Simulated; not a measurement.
Base system: VN in the rock salt structure (space group Fm-3m, No. 225; weakly magnetic (sensitive to the mesh)).

```yaml
crystal:
  lattice:
    - [0.00000, 2.05144, 2.05144]
    - [2.05144, 0.00000, 2.05144]
    - [2.05144, 2.05144, 0.00000]
  atoms:
    - { symbol: N, position: [0.00000, 0.00000, 0.00000] }
    - { symbol: V, position: [0.50000, 0.50000, 0.50000] }
```

Cartesian axes are those of the cell as printed.

Computed with plane-wave PAW DFT at the r2SCAN level (unnamed code 500 eV), scalar-relativistic without spin-orbit coupling.

Before the change:

* **Pressure**: 0.0 GPa
* **Shortest interatomic distance**: 3.877 bohr

The change: the symmetric strain tensor [0.0037 -0.0060 0.0025; -0.0060 -0.0049 -0.0030; 0.0025 -0.0030 -0.0106], atoms relaxed at fixed cell.

**Question.** Predict the new energy relative to the base, pressure and shortest interatomic distance.

**Answer.** The energy goes up by 3.4 meV/atom; the pressure (mean of the normal stresses, compression positive) goes from zero to 4.0 GPa; the shortest interatomic distance shrinks by 0.041 bohr to 3.836 bohr.

The magnetic state is the one reached from the starting moments; the real material's order can differ, and small cells can't hold many antiferromagnetic ones. Without a gap, meshes like the base's 19×19×19 leave anisotropic stresses uncertain by several tenths of a GPa, and small strain energies with them. No phonon test of stability was made. Starting moments died away, wholly or in part, for the base; another magnetic solution may exist.
